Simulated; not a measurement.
Starting structure for Ru on the (111) surface of silicon (2x2 Si adatom at T4; a constructed slab, bottom: 4 H on 4 bottom sites), one in a cell of 52 Å², started at the site 'bridge Si-Si (span 4.5 Å)'.

```yaml
crystal:
  lattice:
    - [7.73575, 0.00000, 0.00000]
    - [-3.86787, 6.69935, 0.00000]
    - [0.00000, 0.00000, 32.50000]
  atoms:
    - { symbol: Si, position: [0.00000, 0.00000, 0.34132] }
    - { symbol: Si, position: [0.50000, 0.00000, 0.34132] }
    - { symbol: Si, position: [0.00000, 0.50000, 0.34132] }
    - { symbol: Si, position: [0.50000, 0.50000, 0.34132] }
    - { symbol: Si, position: [0.16667, 0.33333, 0.36561] }
    - { symbol: Si, position: [0.66667, 0.33333, 0.36561] }
    - { symbol: Si, position: [0.16667, 0.83333, 0.36561] }
    - { symbol: Si, position: [0.66667, 0.83333, 0.36561] }
    - { symbol: Si, position: [0.16722, 0.33278, 0.43868] }
    - { symbol: Si, position: [0.66557, 0.33278, 0.43868] }
    - { symbol: Si, position: [0.16722, 0.83443, 0.43868] }
    - { symbol: Si, position: [0.66667, 0.83333, 0.43721] }
    - { symbol: Si, position: [0.33333, 0.16667, 0.46410] }
    - { symbol: Si, position: [0.83159, 0.16318, 0.46205] }
    - { symbol: Si, position: [0.33682, 0.66841, 0.46205] }
    - { symbol: Si, position: [0.83159, 0.66841, 0.46205] }
    - { symbol: Si, position: [0.33333, 0.16667, 0.53763] }
    - { symbol: Si, position: [0.82740, 0.15479, 0.53489] }
    - { symbol: Si, position: [0.34521, 0.67260, 0.53489] }
    - { symbol: Si, position: [0.82740, 0.67260, 0.53489] }
    - { symbol: Si, position: [0.00130, 0.00065, 0.56303] }
    - { symbol: Si, position: [0.49935, 0.00065, 0.56303] }
    - { symbol: Si, position: [0.00000, 0.50000, 0.54753] }
    - { symbol: Si, position: [0.49935, 0.49870, 0.56303] }
    - { symbol: Si, position: [0.97733, 0.98866, 0.63734] }
    - { symbol: Si, position: [0.51134, 0.98866, 0.63734] }
    - { symbol: Si, position: [0.00000, 0.50000, 0.61796] }
    - { symbol: Si, position: [0.51134, 0.52267, 0.63734] }
    - { symbol: Si, position: [0.15822, 0.34178, 0.65269] }
    - { symbol: Si, position: [0.68356, 0.34178, 0.65269] }
    - { symbol: Si, position: [0.15822, 0.81644, 0.65269] }
    - { symbol: Si, position: [0.66667, 0.83333, 0.67245] }
    - { symbol: H, position: [0.00112, 0.00056, 0.29505] }
    - { symbol: H, position: [0.49944, 0.00056, 0.29505] }
    - { symbol: H, position: [0.00000, 0.50000, 0.29505] }
    - { symbol: H, position: [0.49944, 0.49888, 0.29505] }
    - { symbol: Si, position: [0.00000, 0.50000, 0.69280] }
    - { symbol: Ru, position: [0.33333, 0.66667, 0.73649] }
```

The numbers are results of PBE (plane waves to 420 eV, PAW), not measurements.

Slab: 38 atoms, 12.9 Å thick at the start with caps and adatoms under the adsorbate (thin: gaps and levels are the slab's own); k 3x3x1, smearing 0.01 eV, dipole-corrected; 20 atoms held, the rest relaxed; symmetry of the start imposed; spin-polarised, no spin-orbit, no U, no dispersion correction. Held atoms (counted from 1): 1, 2, 3, 4, 5, 6, 7, 8, 9, 10, 11, 12, 13, 14, 15, 16, 33, 34, 35, 36.

Question: Which atoms move most when this structure relaxes, how far, and what energy is gained?

Answer: the energy falls by 3.46 eV; the adsorbate ended below the top plane of the host. The run ends with a moment of 0.0 μB a cell. At the end it is bonded to 7 Si. In PBE it is, or lies within 0.03 eV of, the lowest of the starts that converged. Moves over a fifth of the largest (Å, atoms counted from 1):

```csv
atom,Δx,Δy,Δz
Ru38,-0.25,-0.14,-2.09
```

Path of the relaxation:

| step | E − E_final (eV) | largest force component (eV/Å) |
|---|---|---|
| 1 | 3.460 | 2.218 |
| 3 | 2.282 | 1.437 |
| 5 | 1.533 | 1.295 |
| 7 | 0.945 | 0.406 |
| 9 | 0.597 | 0.674 |
| 11 | 0.263 | 0.475 |
| 13 | 0.014 | 0.190 |
| 16 | 0.000 | 0.023 |
